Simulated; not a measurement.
A bare Rh wire along [111], 19 atoms a period, stretched and compressed along its axis from its relaxed period of 6.410 Å, atoms relaxed at each length.

Calculation: PBE (plane waves to 420 eV, PAW). Mesh 1×1×10. No spin polarisation, so a magnetic state wasn't tested. It repeats along c; a and b span vacuum. An idealised model, cut from the bulk lattice. It keeps the symmetry and period of its start, so it need not be a minimum against all distortions. Buckling under compression is shut out by symmetry and the short period. Energies are free energies at a Fermi–Dirac width of 0.05 eV, from the unstrained cell.

| strain (%) | energy (meV a period) | axial force (nN) |
|---|---|---|
| -3.0 | +268 | -4.55 |
| -1.5 | ? | ? |
| 0.0 | 0 | +0.01 |
| +1.5 | +61 | +1.99 |
| +3.0 | +233 | +3.71 |
| +6.0 | ? | ? |

### Question
What belongs in the gaps?

### Answer

- +6.0, energy (meV a period): +850
- +6.0, axial force (nN): +6.42
- -1.5, energy (meV a period): +65
- -1.5, axial force (nN): -2.22
